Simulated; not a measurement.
AlSb under load (space group R3m), PBEsol with spin-orbit coupling, rigid bands. Condition of this run: uniaxial stress along [111] of -2 GPa (compression positive) (the target of the relaxation). Band gap 0.84 eV, N_c = 5.21e19 cm⁻³ and N_v = 4.24e18 cm⁻³ at 300 K, direction-averaged conductivity masses of 0.343 mₑ (electrons) and 0.277 mₑ (holes). Take k_BT = 0.02585 eV.

What thermal injection velocity √(2k_BT/πm) do the direction-averaged masses give for a ballistic channel?

9.19e6 cm/s for electrons and 1.02e7 cm/s for holes, a ratio of √(m_h/m_e) = 0.899, for dilute carriers. The stress makes both masses anisotropic, so a real channel's velocity depends on its direction, most strongly for holes, which are heavier along [111] than across it.

Find the intrinsic carrier density and the intrinsic Fermi level.

n_i = √(N_c N_v) exp(−E_g/2k_BT) = 1.49e19 × exp(−16.25) = 1.3e12 cm⁻³. The level lies (k_BT/2) ln(N_v/N_c) = -32 meV from mid-gap (positive towards the conduction band). Each 0.1 eV added to the gap lowers n_i by a factor of 6.9.

What built-in voltage has an abrupt junction with N_A = 1e17 and N_D = 1e17 cm⁻³, all dopants ionised?

V_bi = E_g/e − (k_BT/e) ln(N_c N_v/(N_A N_D)) = 0.84 − 0.02585 × 10.00 = 0.58 V, for the computed gap.

Rigid bands with the computed gap; masses take one relaxation time for all states.
